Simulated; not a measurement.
Start of a relaxation of (GaP)6/(GaAs)6 wurtzite (0001) superlattice on GaP -3.0% (GaP and GaAs held in this type, which need not be the stable form):

```
CELL_PARAMETERS angstrom
      3.76515     0.00000     0.00000
     -1.88257     3.26071     0.00000
      0.00000     0.00000    40.60938
ATOMIC_POSITIONS crystal
  Ga 0.33333 0.66667 0.00000
  P  0.33333 0.66667 0.06046
  Ga 0.66667 0.33333 0.08040
  P  0.66667 0.33333 0.14086
  Ga 0.33333 0.66667 0.16080
  P  0.33333 0.66667 0.22126
  Ga 0.66667 0.33333 0.24120
  P  0.66667 0.33333 0.30166
  Ga 0.33333 0.66667 0.32160
  P  0.33333 0.66667 0.38206
  Ga 0.66667 0.33333 0.40200
  P  0.66667 0.33333 0.46246
  Ga 0.33333 0.66667 0.48240
  As 0.33333 0.66667 0.54727
  Ga 0.66667 0.33333 0.56867
  As 0.66667 0.33333 0.63354
  Ga 0.33333 0.66667 0.65494
  As 0.33333 0.66667 0.71981
  Ga 0.66667 0.33333 0.74120
  As 0.66667 0.33333 0.80607
  Ga 0.33333 0.66667 0.82747
  As 0.33333 0.66667 0.89234
  Ga 0.66667 0.33333 0.91373
  As 0.66667 0.33333 0.97861
```

Method: PBE (plane waves to 420 eV, PAW). Spin–orbit coupling is left out. Its k-point mesh 12×12×1, Fermi–Dirac width 0.01 eV.

Held fixed: cell quantities a, b, angles; free forces relaxed under 0.02 eV/Å.

Problem. What does it relax into, and how much energy is released?

Solution. The energy falls by 0.599 eV, and the end has space group P3m1, which the start had and the run cannot lower.

```
CELL_PARAMETERS angstrom
      3.76515     0.00000     0.00000
     -1.88257     3.26071     0.00000
      0.00000     0.00000    39.99978
ATOMIC_POSITIONS crystal
  Ga 0.33333 0.66667 0.99983
  P  0.33333 0.66667 0.05916
  Ga 0.66667 0.33333 0.08050
  P  0.66667 0.33333 0.14003
  Ga 0.33333 0.66667 0.16136
  P  0.33333 0.66667 0.22085
  Ga 0.66667 0.33333 0.24217
  P  0.66667 0.33333 0.30167
  Ga 0.33333 0.66667 0.32300
  P  0.33333 0.66667 0.38252
  Ga 0.66667 0.33333 0.40388
  P  0.66667 0.33333 0.46347
  Ga 0.33333 0.66667 0.48469
  As 0.33333 0.66667 0.54641
  Ga 0.66667 0.33333 0.57064
  As 0.66667 0.33333 0.63222
  Ga 0.33333 0.66667 0.65648
  As 0.33333 0.66667 0.71809
  Ga 0.66667 0.33333 0.74235
  As 0.66667 0.33333 0.80396
  Ga 0.33333 0.66667 0.82822
  As 0.33333 0.66667 0.88980
  Ga 0.66667 0.33333 0.91402
  As 0.66667 0.33333 0.97552
```
